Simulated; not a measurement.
The parent structure is LiOsO₃ (space group R3c, No. 161; a cell from a computed database, its experimental status unchecked).

```xyz
10
Lattice="2.5148 1.4519 4.4063 -2.5148 1.4519 4.4063 0.0000 -2.9039 4.4063" Properties=species:S:1:pos:R:3 pbc="T T T"
Li     0.0000     0.0000     9.4518
Li     0.0000     0.0000     2.8423
Os     0.0000     0.0000     6.6098
Os     0.0000     0.0000     0.0002
O      0.6538    -1.4662     5.5394
O      0.9429     1.2993     5.5394
O     -1.5967     0.1669     5.5394
O     -0.9181    -1.2850     7.7426
O      1.5719    -0.1526     7.7426
O     -0.6538     1.4376     7.7426
```

Cartesian axes are those of the cell as printed.

The values are results of PBEsol, scalar-relativistic without spin-orbit coupling, not measurements.

It is then changed as follows: every lattice vector is shortened by 1.29 %, atoms relaxed at fixed cell.

Predict the stress tensor and what it implies for the stiffness.

Stress of the strained cell less that of the base (GPa, compression positive):
```
    7.0     0.0     0.0
    0.0     7.0     0.0
    0.0     0.0     7.5
```

Then B = −ΔP/(ΔV/V₀) with ΔV/V₀ = -0.0382 gives secant stiffness values (nonlinear terms included at this strain): B (at held cell shape, above the free-shape value) ≈ 188 GPa.

As a check, the harmonic strain energy ½ V₀ σ:ε is 8.4 meV/atom; the computed energy rise is 8.0 meV/atom.

Stability against distortions was not tested. Starting moments died away, wholly or in part, for the base; another magnetic solution may exist. No Hubbard U is applied, and correlation can decide whether such a compound is a metal. The final runs are not spin-polarised.
